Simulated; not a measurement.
The starting structures come from a database of crystals and need not be the phases stable at ambient conditions.

Input:

```yaml
crystal:
  lattice:
    - [-2.61284, 2.61284, 3.69483]
    - [2.61284, -2.61284, 3.69483]
    - [2.61284, 2.61284, -3.69483]
  atoms:
    - { symbol: Pt, position: [0.75000, 0.25000, 0.50000] }
    - { symbol: Pt, position: [0.25000, 0.75000, 0.50000] }
    - { symbol: Fe, position: [0.75000, 0.75000, 0.00000] }
    - { symbol: Fe, position: [0.25000, 0.25000, 0.00000] }
    - { symbol: Fe, position: [0.75000, 0.75000, 0.50000] }
    - { symbol: Fe, position: [0.75000, 0.25000, 0.00000] }
    - { symbol: Fe, position: [0.25000, 0.25000, 0.50000] }
    - { symbol: Fe, position: [0.25000, 0.75000, 0.00000] }
```

Space group of this cell: Pm-3m, Cu3Au type. The cell was relaxed by PBE-D3(BJ); by PBEsol its mean pressure is -3.7 GPa.

Signs of the converged moments (0: under 0.4 μB), in the order of the atoms: 0 0 + + + + + +.

The collinear ferromagnetic order is imposed and was not compared with others. The moments are laid along three directions, in Cartesian components: c = (0.00, 0.00, 1.00); a = (1.00, 0.00, 0.00); a+b = (0.71, 0.71, 0.00). The labels are those of the doubled tetragonal cell: in the Cu3Au cube, c and a+b are equivalent cube axes and a is a face diagonal. Mesh 14×14×14, Fermi-Dirac width 0.05 eV; energies are free energies at that width, and shape anisotropy is left out.

How large is the magnetocrystalline anisotropy by PBEsol with self-consistent spin-orbit coupling?

Small: the directions lie within 0.06 meV a cell, under 0.1 meV a magnetic atom, which this mesh doesn't resolve reliably.
